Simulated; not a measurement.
The parent structure is GaSe (space group P6_3/mmc, No. 194; a = 3.7694 Å, c = 15.9642 Å; layered, stacked along the Cartesian z axis).

Modification: 1.96 holes added to each cell, a density of 1.0×10^22 cm⁻³, with a uniform compensating background and a 300 K Fermi–Dirac width. The cell is held fixed and the atoms are relaxed.

Calculations: PBE-D3(BJ)/PAW, without spin-orbit coupling, earlier PAW set.

Base, band edges from the VBM (valence, conduction): K -2.25, 1.43; H -1.96, 1.69; M -1.85, 1.02; L -2.16, 1.37; A -0.90, 1.53; Γ 0.00, 0.87 eV.

**Question.** Give the band edges at the high-symmetry points of the new zone, measured from its valence-band maximum.

**Answer.** 
| point | valence edge (eV) | conduction edge (eV) |
|---|---|---|
| Γ | 0.00 | 0.70 |
| M | -1.75 | 1.09 |
| K | -2.14 | 1.95 |
| A | -0.81 | 1.25 |
| L | -2.03 | 1.39 |
| H | -2.02 | 2.19 |

The valence and conduction bands are 0.70 eV apart, both edges at Γ. This is no insulating gap: the Fermi level lies 1.40 eV below the valence-band maximum, so the doped crystal is a metal.

Carriers are added with a uniform compensating background; total energy and stress of such cells depend on the potential's zero and are not compared; many-body gap narrowing is missing at this level. Stability against distortions was not tested.
